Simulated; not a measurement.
Start of a relaxation of Sc-slab on hBN (a run towards one local minimum of the spacing) (the planes next to the gap being B/N below and Sc above; layers strained to one cell):

```yaml
crystal:
  lattice:
    - [6.63771, 0.00000, 0.00000]
    - [-3.31886, 5.74843, 0.00000]
    - [0.00000, 0.00000, 28.75000]
  atoms:
    - { symbol: B, position: [0.19048, 0.23809, 0.31304] }
    - { symbol: B, position: [0.33333, 0.66667, 0.31304] }
    - { symbol: B, position: [0.47619, 0.09524, 0.31304] }
    - { symbol: B, position: [0.61905, 0.52381, 0.31304] }
    - { symbol: B, position: [0.76190, 0.95238, 0.31304] }
    - { symbol: B, position: [0.90476, 0.38095, 0.31304] }
    - { symbol: B, position: [0.04762, 0.80952, 0.31304] }
    - { symbol: N, position: [0.23810, 0.04762, 0.31304] }
    - { symbol: N, position: [0.38095, 0.47619, 0.31304] }
    - { symbol: N, position: [0.52381, 0.90476, 0.31304] }
    - { symbol: N, position: [0.66667, 0.33333, 0.31304] }
    - { symbol: N, position: [0.80952, 0.76190, 0.31304] }
    - { symbol: N, position: [0.95238, 0.19048, 0.31304] }
    - { symbol: N, position: [0.09524, 0.61905, 0.31304] }
    - { symbol: Sc, position: [0.33333, 0.66667, 0.42087] }
    - { symbol: Sc, position: [0.33333, 0.16667, 0.42087] }
    - { symbol: Sc, position: [0.83333, 0.66667, 0.42087] }
    - { symbol: Sc, position: [0.83333, 0.16667, 0.42087] }
    - { symbol: Sc, position: [0.50000, 0.50000, 0.50957] }
    - { symbol: Sc, position: [0.50000, 0.00000, 0.50957] }
    - { symbol: Sc, position: [0.00000, 0.50000, 0.50957] }
    - { symbol: Sc, position: [0.00000, 0.00000, 0.50957] }
    - { symbol: Sc, position: [0.33333, 0.66667, 0.59826] }
    - { symbol: Sc, position: [0.33333, 0.16667, 0.59826] }
    - { symbol: Sc, position: [0.83333, 0.66667, 0.59826] }
    - { symbol: Sc, position: [0.83333, 0.16667, 0.59826] }
    - { symbol: Sc, position: [0.50000, 0.50000, 0.68696] }
    - { symbol: Sc, position: [0.50000, 0.00000, 0.68696] }
    - { symbol: Sc, position: [0.00000, 0.50000, 0.68696] }
    - { symbol: Sc, position: [0.00000, 0.00000, 0.68696] }
```

Method: PBE+D3(BJ) (plane waves to 420 eV, PAW). Scalar-relativistic, without spin–orbit coupling. Its k-point mesh 6×6×1, Fermi–Dirac width 0.05 eV. A dipole correction is on.

Held fixed: the whole cell; x and y of atoms 23, 24, 25, 26, 27, 28, 29, 30 are held; free forces relaxed under 0.02 eV/Å.

**Question.** What does it relax into, and how much energy is released?

**Answer.** The energy falls by 1.099 eV, and the end has space group P3, which the start had and the run cannot lower; the largest move of an atom within the cell is 0.723 Å (N11).

```yaml
crystal:
  lattice:
    - [6.63771, 0.00000, 0.00000]
    - [-3.31886, 5.74843, 0.00000]
    - [0.00000, 0.00000, 28.75000]
  atoms:
    - { symbol: B, position: [0.18714, 0.23871, 0.32951] }
    - { symbol: B, position: [0.33333, 0.66667, 0.31902] }
    - { symbol: B, position: [0.47688, 0.09073, 0.33452] }
    - { symbol: B, position: [0.61385, 0.52312, 0.33452] }
    - { symbol: B, position: [0.76129, 0.94844, 0.32951] }
    - { symbol: B, position: [0.90927, 0.38615, 0.33452] }
    - { symbol: B, position: [0.05156, 0.81286, 0.32951] }
    - { symbol: N, position: [0.24113, 0.05320, 0.32942] }
    - { symbol: N, position: [0.37752, 0.47645, 0.32588] }
    - { symbol: N, position: [0.52355, 0.90107, 0.32588] }
    - { symbol: N, position: [0.66667, 0.33333, 0.33820] }
    - { symbol: N, position: [0.81207, 0.75887, 0.32942] }
    - { symbol: N, position: [0.94680, 0.18793, 0.32942] }
    - { symbol: N, position: [0.09893, 0.62248, 0.32588] }
    - { symbol: Sc, position: [0.33333, 0.66667, 0.40132] }
    - { symbol: Sc, position: [0.34090, 0.18479, 0.41068] }
    - { symbol: Sc, position: [0.84390, 0.65910, 0.41068] }
    - { symbol: Sc, position: [0.81521, 0.15610, 0.41068] }
    - { symbol: Sc, position: [0.50257, 0.50628, 0.49558] }
    - { symbol: Sc, position: [0.49372, 0.99629, 0.49558] }
    - { symbol: Sc, position: [0.00371, 0.49743, 0.49558] }
    - { symbol: Sc, position: [0.00000, 0.00000, 0.49597] }
    - { symbol: Sc, position: [0.33333, 0.66667, 0.58484] }
    - { symbol: Sc, position: [0.33333, 0.16667, 0.58348] }
    - { symbol: Sc, position: [0.83333, 0.66667, 0.58348] }
    - { symbol: Sc, position: [0.83333, 0.16667, 0.58348] }
    - { symbol: Sc, position: [0.50000, 0.50000, 0.66981] }
    - { symbol: Sc, position: [0.50000, 0.00000, 0.66981] }
    - { symbol: Sc, position: [0.00000, 0.50000, 0.66981] }
    - { symbol: Sc, position: [0.00000, 0.00000, 0.66922] }
```
